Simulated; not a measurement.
The program is run on a (111) slab of CdSe (cut from a parent of space group no. 216; 16 atoms in the cell), and the run fails. The aim is a self-consistent single point with DFT, PBE, plane waves, PAW files.

Cell that was meant: a = 8.8143 Å, b = 8.8143 Å, c = 22.2042 Å, α = 90.00°, β = 90.00°, γ = 60.00°.

Part of the input:

Input:
```yaml
    - [4.40714700, 7.63340400, 0.00000000]
    - [0.00000000, 0.00000000, 22.20420000]
  atoms:
    - { symbol: Cd, position_ang: [0.83615927, 0.83616307, 0.36028535] }
    - { symbol: Cd, position_ang: [0.33616398, 0.33616748, 0.36028535] }
    - { symbol: Cd, position_ang: [0.83616374, 0.33616748, 0.36028535] }
    - { symbol: Cd, position_ang: [0.33615951, 0.83616307, 0.36028535] }
    - { symbol: Cd, position_ang: [0.50282908, 0.50282759, 0.51995575] }
    - { symbol: Cd, position_ang: [0.00283380, 0.00283199, 0.51995575] }
    - { symbol: Cd, position_ang: [0.50283355, 0.00283199, 0.51995575] }
    - { symbol: Cd, position_ang: [0.00282932, 0.50282759, 0.51995575] }
    - { symbol: Se, position_ang: [0.83615927, 0.83616307, 0.48005480] }
    - { symbol: Se, position_ang: [0.33616398, 0.33616748, 0.48005480] }
    - { symbol: Se, position_ang: [0.83616374, 0.33616748, 0.48005480] }
    - { symbol: Se, position_ang: [0.33615951, 0.83616307, 0.48005480] }
    - { symbol: Se, position_ang: [0.50282908, 0.50282759, 0.63970300] }
    - { symbol: Se, position_ang: [0.00283380, 0.00283199, 0.63970300] }
    - { symbol: Se, position_ang: [0.50283355, 0.00283199, 0.63970300] }
    - { symbol: Se, position_ang: [0.00282932, 0.50282759, 0.63970300] }
basis:
  ecutwfc: 30.9 Ry
kpoints:
```

Output, abridged:

```
WARN dft: RAYON_NUM_THREADS=1 ignored (pool sized by the plan → 1); use --threads N
Pseudopotentials: kind: paw
Pseudopotential: Cd, paw, valence charge 20
Pseudopotential: Se, paw, valence charge 16
Error: SCF: the overlap matrix is not positive definite, so this SCF or pass stopped before solving anything: energies and bands computed with it would not be physical. With PAW pseudopotential files every eigenvalue of that matrix must be above 0; at 10 of 10 k-points the lowest is not, and the worst, at k-point 8 (counted from zero), is -1.5e0 (as computed, with no allowance for rounding). The cause is the files, the structure or the cutoff, not the eigensolver. Where the projector spheres of two atoms overlap (a projector without an augmentation charge has none), move the closest atoms apart or use files with smaller projector spheres; norm-conserving files [...]
```

Problem. Read the log: what does the program object to, and what is the fix?

Solution. The fault is this: fractional positions typed under position_ang; here the program stops on it instead of giving results. To fix it, make label and numbers agree, by changing either. The program stopped before any SCF iteration.

On the sound input: the starting cell comes from a database of computed structures (which also holds hypothetical and non-ambient phases and stackings), without a prior relaxation at this level. The slab is cut from that crystal, and its faces are unrelaxed. Its lattice was rescaled in the plane by a random factor within 2.5 % of one. Spin polarisation is off, though cut faces can carry moments; the slab shows no gap. The two faces of this cut differ, and no dipole correction was used.
